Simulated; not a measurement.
Results of PBEsol (PAW) for YOF (R-3m, No. 166, 6 atoms in the cell; start mp-3637).

Numerical settings: plane-wave cutoff 500 eV, 12×12×12 k mesh, Fermi–Dirac smearing 0.05 eV, scalar-relativistic PAW data made under PBE.

Cell (relaxed at this level):

```xyz
6
Lattice="1.8871 1.0895 6.2730 -1.8871 1.0895 6.2730 0.0000 -2.1790 6.2730" Properties=species:S:1:pos:R:3 pbc="T T T"
Y      0.0000     0.0000    13.9501
Y      0.0000     0.0000     4.8690
O      0.0000     0.0000    11.6961
O      0.0000     0.0000     7.1229
F      0.0000     0.0000     2.4495
F      0.0000     0.0000    16.3695
```

Question: Estimate the band gap that the calculation returns.

Answer: 
- band gap = 4.95 eV (on the SCF k mesh)

Note: the relaxation could not lower the start's symmetry, so the cell can be a saddle point above a distorted one.

Spin–orbit coupling is not included.

Computed values are for the static lattice.

Computing time: very roughly 80 core-seconds.

A start named mp-… is a Materials Project structure, which need not be a measured phase.
